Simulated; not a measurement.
Migration barriers of interstitials in chalcogenides: PBE bands (plane waves to 420 eV, PAW, climbing-image NEB) beside the CHGNet universal potential on its own band (it has no charge state). Forward barriers of single hops from the lowest site run, static nuclei, no finite-size correction. The rows are a random draw from the bands that converged and passed our checks of state and shape. Saddle orders were checked for a part of the study's bands only and are not shown. Charge states are imposed. Spin-orbit coupling is left out.

```
Defect                                                         Route  Hop (Å), direction in the unit cell  End over start, densest mesh run (eV)                               Cell and PBE mesh  CHGNet k-points  PBE (eV)
-------------------------------------------------  -----------------  -----------------------------------  -------------------------------------  ----------------------------------------------  ---------------  --------
interstitial Na in CaS (Fm-3m), charge +1          Na moves farthest        2.85 along (0.50, 0.00, 0.00)                                   0.00                                     64 sites, Γ             none      1.09
interstitial Li in zinc-blende ZnS, charge +1      Li moves farthest     2.36 along (-0.25, -0.25, -0.25)                                   0.29                                     64 sites, Γ             none      0.55
interstitial Zn in zinc-blende ZnS, charge +2      Zn moves farthest      3.84 along (0.00, -0.50, -0.50)                                   0.00                                     64 sites, Γ             none      0.65
interstitial Na in zinc-blende ZnS, charge +1      Na moves farthest        2.36 along (0.25, 0.25, 0.25)                                   0.21                                     64 sites, Γ             none      0.85
interstitial Cd in wurtzite CdS, charge +2         Cd moves farthest      3.42 along (0.00, -0.01, -0.50)                                   0.00  72 sites, one k-point at (0.125, 0.250, 0.250)             none      0.45
interstitial Li in kesterite Cu2ZnSnS4, charge +1  Li moves farthest       2.39 along (0.21, -0.27, 0.13)                                   0.25  64 sites, one k-point at (0.250, 0.250, 0.250)             none      0.43
interstitial Li in BeSe (F-43m), charge +1         Li moves farthest      2.24 along (-0.25, -0.25, 0.25)                                   0.20                                     64 sites, Γ             none      0.70
interstitial Pb in rock-salt PbS, charge +2        Pb moves farthest       2.97 along (0.01, 0.00, -0.49)                                   0.00  64 sites, one k-point at (0.250, 0.250, 0.250)             none      1.27
```

Q: What does CHGNet give for each row, and how does it differ from PBE over these rows?

A: In the order of the rows: 0.81, 0.33, 0.04, 0.62, 0.31, 0.23, 0.45, 0.46 eV. Against PBE it lies higher in 0 of 8 rows and lower in 8 (differences over 0.07 eV). The mean difference is -0.34 eV (median -0.24) and the mean size 0.34 eV; the largest, -0.81 eV, is in row 8.
